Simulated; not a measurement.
## Hypothetical diamond Ca, thickness series

Consider Ca in the diamond structure (space group Fd-3m, No. 227; a = 8.4326 Å; a hypothetical phase, not in the database extracts checked). Axes: x, y, z lie along the cube axes.

Free-standing slabs (2 atom(s) a layer) normal to [110] with 15 Å of vacuum; in-plane cell held at bulk.

Computed with PBEsol, no SOC.

Notes on the quantities. layer's space group: with vacuum; excess energy per area of both faces: relaxed slab less diamond bulk energy over the cell's area; uncertain by up to 0.04 J/m². It is not twice a surface energy of diamond Ca here, since the inner layers also relax away from the diamond structure and move apart along the normal. Band gap: read on the k-mesh of the run (8 × 6 × 1 for slabs) with 0.05 eV smearing, so the single layer's 0.05 eV doesn't establish a true gap.

```json
[
 {"change": "base", "layer's space group": "–", "band gap": "zero", "excess energy per area of both faces": "–"},
 {"change": "1 layer", "layer's space group": "Pmma (No. 51)", "band gap": "0.05 eV", "excess energy per area of both faces": "–"},
 {"change": "2 layers", "layer's space group": "Pmna (No. 53)", "band gap": "zero", "excess energy per area of both faces": "0.28 J/m²"},
 {"change": "3 layers", "layer's space group": "Pmma (No. 51)", "band gap": "zero", "excess energy per area of both faces": "0.27 J/m²"},
 {"change": "4 layers", "layer's space group": "Pmna (No. 53)", "band gap": "zero", "excess energy per area of both faces": "0.26 J/m²"},
 {"change": "5 layers", "layer's space group": "Pmma (No. 51)", "band gap": "zero", "excess energy per area of both faces": "0.25 J/m²"},
 {"change": "6 layers", "layer's space group": "Pmna (No. 53)", "band gap": "zero", "excess energy per area of both faces": "0.24 J/m²"},
 {"change": "7 layers", "layer's space group": "Pmma (No. 51)", "band gap": "zero", "excess energy per area of both faces": "0.23 J/m²"}
]
```

Slab and bulk use different k-meshes, which limits the precision of the excess energy. Stability against further distortions was not tested.
